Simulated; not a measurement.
**Response to strain in Ba**

Consider Ba in the bcc (W type) structure (space group Im-3m, No. 229; a = 5.024 Å; relaxed with 0.1 eV smearing). Axes: x, y, z lie along the cube axes.

Strains are applied to the cell and any free atomic positions relax.

The values are results of PBE/PAW, without spin-orbit coupling, not measurements.

Notes on the quantities. energy relative to the base: free energy F; pressure: mean of the normal stresses, compression positive.

```
change                          energy relative to the base  pressure  shortest interatomic distance
------------------------------  ---------------------------  --------  -----------------------------
base                                             0 meV/atom   0.0 GPa                        4.351 Å
uniaxial strain ε_zz = −3.00 %                +2.2 meV/atom   0.3 GPa                        4.308 Å
uniaxial strain ε_zz = −2.50 %                            ?   0.2 GPa                        4.315 Å
uniaxial strain ε_zz = −1.50 %                +0.5 meV/atom   0.1 GPa                        4.329 Å
uniaxial strain ε_zz = −1.00 %                +0.2 meV/atom   0.1 GPa                        4.337 Å
uniaxial strain ε_zz = −0.50 %                +0.1 meV/atom   0.0 GPa                        4.344 Å
uniaxial strain ε_zz = +1.00 %                +0.2 meV/atom  -0.1 GPa                        4.366 Å
uniaxial strain ε_zz = +1.50 %                +0.5 meV/atom  -0.1 GPa                              ?
uniaxial strain ε_zz = +2.00 %                            ?  -0.2 GPa                        4.380 Å
uniaxial strain ε_zz = +2.50 %                            ?  -0.2 GPa                        4.388 Å
```

### Question
Fill in the withheld entries from the trend.

### Answer

- uniaxial strain ε_zz = −2.50 %, energy relative to the base: +1.5 meV/atom
- uniaxial strain ε_zz = +1.50 %, shortest interatomic distance: 4.373 Å
- uniaxial strain ε_zz = +2.00 %, energy relative to the base: +0.9 meV/atom
- uniaxial strain ε_zz = +2.50 %, energy relative to the base: +1.3 meV/atom

Whether these cells are dynamically stable was not tested.
